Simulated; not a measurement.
Base system: BN in the zinc blende structure (space group F-43m, No. 216; a = 3.606 Å).

Modification: Bi takes the place of N on all its sites; the structure is relaxed again.

Levels (PAW): PBEsol (420 eV, no spin-orbit coupling); r2SCAN (500 eV, no SOC); HSE06 (420 eV, no SOC).

One geometry, relaxed with PBEsol, under each level:

Notes on the quantities. hole mass: degenerate bands, along [100].

```csv
level,band gap,lowest conduction level above the VBM at special points,electron mass,hole mass,pressure
PBEsol,0.45 eV,Γ 0.45 eV; L 0.46 eV; X 0.80 eV; K 1.24 eV,0.034 mₑ (at Γ),"0.033, 0.23, 0.23 mₑ (at Γ)",0.00 GPa
r2SCAN,0.54 eV,Γ 0.54 eV; L 0.60 eV; X 1.00 eV; K 1.48 eV,0.036 mₑ (at Γ),"0.034, 0.21, 0.21 mₑ (at Γ)",1.59 GPa
HSE06,1.01 eV,Γ 1.05 eV; L 1.01 eV; X 1.30 eV,–,–,–
```

Single points use the geometry relaxed with PBEsol. Their cutoffs differ, which shifts pressures a little. Spin-orbit coupling, missing from the scalar runs, can matter with Bi. Masses are band curvatures over ±0.01 Å⁻¹ around the edge. No phonon test of stability was made. As relaxed here, BiB is a hypothetical phase, not in the database extracts checked.
